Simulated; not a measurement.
A structure of rutile TiO2 strained to cubic CsPbI3 (strained as in a stack) off equilibrium:

```yaml
crystal:
  lattice:
    - [4.51841, 0.00000, 0.00000]
    - [0.00000, 4.51841, 0.00000]
    - [0.00000, 0.00000, 3.00374]
  atoms:
    - { symbol: Ti, position: [0.00000, 0.00000, 0.00000] }
    - { symbol: Ti, position: [0.50000, 0.50000, 0.50000] }
    - { symbol: O, position: [0.30513, 0.30513, 0.00000] }
    - { symbol: O, position: [0.19487, 0.80513, 0.50000] }
    - { symbol: O, position: [0.80513, 0.19487, 0.50000] }
    - { symbol: O, position: [0.69487, 0.69487, 0.00000] }
```

These are PBE (plane waves to 420 eV, PAW) values and carry that method's errors. No spin–orbit coupling; the runs are not spin-polarised. Its k-point mesh 6×6×9, Fermi–Dirac width 0.01 eV.

### Question
What forces act on the atoms (eV/Å, in the order given), and what is the pressure?

### Answer
| atom | Fx | Fy | Fz |
|---|---|---|---|
| Ti1 | 0.000 | 0.000 | 0.000 |
| Ti2 | 0.000 | 0.000 | 0.000 |
| O3 | -0.112 | -0.112 | 0.000 |
| O4 | 0.112 | -0.112 | 0.000 |
| O5 | -0.112 | 0.112 | 0.000 |
| O6 | 0.112 | 0.112 | 0.000 |

Pressure: 8.51 GPa.
